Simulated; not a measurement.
Start from KI in the rock salt structure (space group Fm-3m, No. 225; a = 7.0056 Å). Axes: x, y, z lie along the cube axes.

The values are results of PBEsol, PAW, 420 eV (spin-orbit coupling left out), not measurements.

Modification: uniaxial strain ε_zz = +2.00 %, all other strain components held at zero; the atoms relax in the strained cell.

### Question
Predict the stress tensor and what it implies for the stiffness.

### Answer
Stress of the strained cell less that of the base (GPa, compression positive):
```
  -0.07    0.00    0.00
   0.00   -0.07    0.00
   0.00    0.00   -0.51
```

Then −Δσ_ii/ε with ε = 0.0200 gives secant stiffness values (nonlinear terms included at this strain): C33 ≈ 26 GPa.

Whether these cells are dynamically stable was not tested.
